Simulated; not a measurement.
The reference is SrCl$_{2}$ in the fluorite structure (space group Fm-3m, No. 225).

```xyz
3
Lattice="0.0000 3.4539 3.4539 3.4539 0.0000 3.4539 3.4539 3.4539 0.0000" Properties=species:S:1:pos:R:3 pbc="T T T"
Sr     0.0000     0.0000     0.0000
Cl     1.7270     1.7270     1.7270
Cl     5.1809     5.1809     5.1809
```

Cartesian axes are those of the cell as printed.

All numbers come from an electronic-structure code, PBEsol, PAW, cutoff 420 eV, spin-orbit coupling left out.

For the base:

The shortest interatomic distance is 5.653 bohr.

One thing is altered: tensile biaxial strain of 1.00 % in the plane normal to [001], as in epitaxy on a mismatched substrate; the out-of-plane cell vector and the atoms relax.

Question: What does the calculation give for the energy relative to the base, shortest interatomic distance and out-of-plane strain after the change?

Answer: The energy goes up by 1.4 meV/atom; the shortest interatomic distance increases by 0.0277 bohr (5.653 bohr → 5.680 bohr); the out-of-plane strain is -0.54 %.

No phonon test of stability was made.
